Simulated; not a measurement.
## Input and output of a self-consistent single point for MgO (I4mm, 2 atoms in the cell) (unnamed code)

Level of theory: PBE (plane waves, PAW; the unnamed code).

Input as run:

Unnamed-code input:
```yaml
# MgO
crystal:
  lattice:
    - [0.000000, 2.098685, 2.098685]
    - [2.098685, 0.000000, 2.098685]
    - [2.098685, 2.098685, 0.000000]
  atoms:
    - { symbol: Mg, position: [0.011912, 0.011912, -0.011912] }
    - { symbol: O, position: [0.500000, 0.500000, 0.500000] }
basis:
  ecutwfc: 420.0 eV
kpoints:
  mp_grid: { grid: [10, 10, 10] }
hamiltonian:
  xc: pbe
  pseudopotentials: { kind: paw }
scf:
  occupations: { method: fermi_dirac, width: 0.02 eV }
output:
  forces: true
  eigenvalues: true
  stress: true
```

The program printed (abridged):

```
WARN dft: RAYON_NUM_THREADS=1 ignored (pool sized by the plan → 1); use --threads N
Pseudopotentials: kind: paw
Pseudopotential: Mg, paw, valence charge 10
Pseudopotential: O, paw, valence charge 6
Crystal: 2 atoms, lattice volume = 18.487 Å³
Basis set: ecut = 420 eV, 339 PW (Γ), exchange–correlation on 40×40×40 points (8 copies of the dense FFT grid, shifted against one another)
Bands: 12, of which v1, the nominal top of the filled ones, is band 8 counted from 1 (7 counted from 0)
Symmetry: 8 space group operations
Space group: I4mm (ITA 107), of the structure as read, at distance tolerance 2.6e-5 Å
k-points: 102 of 1000 (time reversal used)
Initial density: superposition of atomic densities (neutral atoms: chi_scale 0, normalization atom), corrected by the library's trained network
Initial wavefunctions: pseudopotential atomic-orbital guess
Eigensolver: davidson
Functional: x = pbe(κ = 0.804, μ = 0.2195149727645171), c = pbe(β = 0.06672455060314922)
SCF iter   1: F=—  HF=-2494.116190 eV  |F-HF|=—  |Δ(HF+E_count)|=         —  Δρ=5.97e-4  dr2=1.00e-5  ethr=1.77e-3  ⟨swp⟩=6.0  Hψ=7241  notcnv=0
all-band conjugate gradients solve this SCF's bands
preconditioner: auto → none
SCF iter   2: F=—  HF=-2494.116872 eV  |F-HF|=—  |Δ(HF+E_count)|=   6.82e-4  Δρ=4.50e-4  dr2=1.89e-5  ethr=6.26e-8  ⟨swp⟩=3.7  Hψ=3667  notcnv=0
SCF iter   3: F=—  HF=-2494.116890 eV  |F-HF|=—  |Δ(HF+E_count)|=   1.86e-5  Δρ=2.45e-4  dr2=4.92e-6  ethr=6.26e-8  ⟨swp⟩=2.9  Hψ=1943  notcnv=0
iter 4 did not close the SCF: its close was put off for the readings that it lacked (scf_convergence_deferred on its scf_iter line)
SCF iter   4: F=-2494.116906 eV  HF=-2494.116906 eV  |F-HF|=9.49e-9  |Δ(HF+E_count)|=   1.59e-5  Δρ=3.21e-5  dr2=6.96e-8  ethr=3.07e-8  ⟨swp⟩=2.3  Hψ=1890  notcnv=0
iter 5 did not close the SCF: its close was put off for the readings that it lacked (scf_convergence_deferred on its scf_iter line)
SCF iter   5: F=-2494.116906 eV  HF=-2494.116906 eV  |F-HF|=8.81e-9  |Δ(HF+E_count)|=   3.37e-8  Δρ=8.78e-6  dr2=8.22e-9  ethr=4.35e-10  ⟨swp⟩=2.0  Hψ=1952  notcnv=0
SCF iter   6: F=-2494.116906 eV  HF=-2494.116906 eV  |F-HF|=1.03e-9  |Δ(HF+E_count)|=   3.36e-9  Δρ=2.88e-6  dr2=7.78e-10  ethr=5.14e-11  ⟨swp⟩=1.7  Hψ=3752  notcnv=0
SCF 1 converged in 6 iterations: F = -2494.116906 eV  dr2 = 7.78e-10
SCF converged after 6 iterations
Free energy (F): -2494.116906 eV
Harris-Foulkes:  -2494.116906 eV  (|F-HF|=1.03e-9)
Internal energy: -2494.116906 eV  (E = F + TS)
E sigma→0 (E₀):  -2494.116906 eV
Fermi energy:    10.697963 eV
--- Per-component energies (eV) ---
  E_band       = -290.320922
  E_kinetic    = 256.185435
  E_local      = -1596.321796  (includes V_loc(G=0)·N_el)
  E_nonlocal   = 142.841562
  E_hartree    = 552.266901
  E_xc         = -105.395998
  E_vxc        = -135.075975  (∫ρ·V_xc dr)
  E_paw        = -450.060812  (= ΣΔE_a)
  E_vpaw       = -62.485617  (= ΣTr[D̂ρ^β])
  E_aug_tail   = 0.002514  (compensation charges beyond the density's cutoff)
  E_ewald      = -1293.634713
  E_smearing   = -0.000000  (= −TS)
  E_closure    = 0.000000  (closes the sum)
  Σ components = -2494.116906   (vs F -2494.116906, Δ=0.00e0)
--- Forces (eV/Å), atoms counted from 1 ---
  atom   1  Mg    -0.00000000    -0.00000000    -0.29166833
  atom   2  O      0.00000000     0.00000000     0.29166969
  max |Σ_I F_I| component: 1.36e-6 eV/Å
--- Stress (GPa, compression-positive) ---
        6.414495       0.000000       0.000000
        0.000000       6.414495       0.000000
        0.000000       0.000000       7.359913
  P = ⅓ Tr σ = 6.7296 GPa (67.296 kbar)
  The stress holds the Pulay correction. Without it, at fixed plane waves, as pw.x and ABINIT print it: P = 6.1181 GPa
--- Band table (eV; the first three rows and the last of 102) ---
  k-point 0: bands = ["-63.9914", "-30.7111", "-30.7111", "-30.7111", "-9.0410", "8.2600", "8.2633", "8.2633", "13.1081", "24.1521", "24.1580", "24.1580"]
  k-point 1: bands = ["-63.9906", "-30.7198", "-30.7119", "-30.7119", "-8.9298", "7.6106", "8.1941", "8.1953", "13.7341", "22.8919", "24.3970", "24.3995"]
  k-point 2: bands = ["-63.9883", "-30.7426", "-30.7142", "-30.7142", "-8.6246", "6.2837", "8.0211", "8.0223", "14.9290", "21.3766", "24.8883", "24.8923"]
  k-point 101: bands = ["-63.9793", "-30.7876", "-30.7411", "-30.7411", "-7.4748", "4.1763", "6.9127", "6.9127", "17.4265", "18.3516", "21.4888", "27.4229"]
```

The run converged in 6 iterations.

The starting cell has typed, rounded lattice constants, without a prior relaxation at this level. Its lattice was rescaled by up to half a per cent. One atom was moved a little off its site on purpose. With a pressure of about 7 GPa the cell is away from its equilibrium volume at this level. The unnamed code's pressure includes its estimate of the finite-basis (Pulay) stress. Without the estimate this run gives 6.12 GPa.
